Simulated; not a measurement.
## Ir, response to strain

Consider Ir in the fcc (Cu type) structure (space group Fm-3m, No. 225; a = 3.812 Å; relaxed with 0.1 eV smearing).

Strains are applied to the cell and any free atomic positions relax.

All numbers come from Kohn–Sham DFT with the LDA functional, run with PAW and 420 eV plane waves, spin-orbit coupling left out.

Candidates:
(a) isotropic strain −0.50 %
(b) isotropic strain +2.00 %
(c) isotropic strain +1.50 %

Notes on the quantities. energy relative to the base: free energy F.

### Question
Order them by energy relative to the base, lowest first.

### Answer
(a) isotropic strain −0.50 % (+4.0 meV/atom), (c) isotropic strain +1.50 % (+33 meV/atom), (b) isotropic strain +2.00 % (+58 meV/atom)

Stability against distortions was not tested. The final runs are not spin-polarised.
